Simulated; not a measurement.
Start from PbO (space group P4/nmm, No. 129; a = 4.0343 Å, c = 4.9948 Å; layered, stacked along the Cartesian z axis).

Computed with PBE-D3(BJ), spin-orbit coupling left out.

Base values:

* **Volume per atom**: 20.32 Å³

Now apply this change: the layers are restacked (one layer a cell, next layer shifted by [1/2, 0], start Cmcm; a/√3 is a third of the long diagonal of a hexagonal layer's cell, and shifts in brackets are in units of the in-plane vectors) and relaxed.

Starting cell:

```yaml
crystal:
  lattice:
    - [-4.03431, 0.00000, 0.00000]
    - [0.00000, -4.03431, 0.00000]
    - [2.01716, 0.00000, 4.99475]
  atoms:
    - { symbol: Pb, position: [0.00000, 0.50000, 0.00000] }
    - { symbol: O, position: [0.61884, 0.50000, 0.23768] }
    - { symbol: O, position: [0.11884, 0.00000, 0.23768] }
    - { symbol: Pb, position: [0.73768, 0.00000, 0.47537] }
```

**Question.** What does the calculation give for the volume per atom after the change?

**Answer.** The volume per atom increases by 2.62 Å³ to 22.94 Å³.

No phonon test of stability was made. The program warned that a D3 coordination switch lies within reach, so dispersion energies are less smooth here.
